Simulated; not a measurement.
Subject: the energy of one form of Be over another. The value is E(A) − E(B), in meV per atom.

A: Be (diamond, Fd-3m), 2 atoms in the cell; this is a structure built by hand that this text hasn't matched to a measured one, k-point mesh 22×22×22 on the run's own vectors.
```
Be
1.0
    0.00000     2.44936     2.44936
    2.44936     0.00000     2.44936
    2.44936     2.44936     0.00000
Be
2
Cartesian
  0.00000   0.00000   0.00000
  1.22468   1.22468   1.22468
```

B: Be (hcp, P6₃/mmc), 2 atoms in the cell, k-point mesh 30×30×16 on the run's own vectors.
```yaml
crystal:
  lattice:
    - [2.26418, 0.00000, 0.00000]
    - [-1.13209, 1.96084, 0.00000]
    - [0.00000, 0.00000, 3.56301]
  atoms:
    - { symbol: Be, position: [0.33333, 0.66667, 0.75000] }
    - { symbol: Be, position: [0.66667, 0.33333, 0.25000] }
```

All numbers come from an electronic-structure code, plane waves with PAW, the program's default PAW set, cutoff 500 eV. The structures are at rest with PBE; other levels are single points on them. Neutral cells; Fermi-Dirac smearing of at most 0.10 eV in the solids, energies taken to zero width. The lattices are those relaxed with PBE, so at other levels the solids can be strained. A dispersion term (D3(BJ), or D4 for r2SCAN) was computed beside these levels and is taken off wherever the name lacks it. Nuclei at rest; no vibrational terms. No phonons were computed, so the higher form may be unstable once its symmetry is let go.

### Question
What is the computed value (r2SCAN)?

### Answer
1717 meV/atom for A less B, so Be (hcp, P6₃/mmc) (B) lies lower.
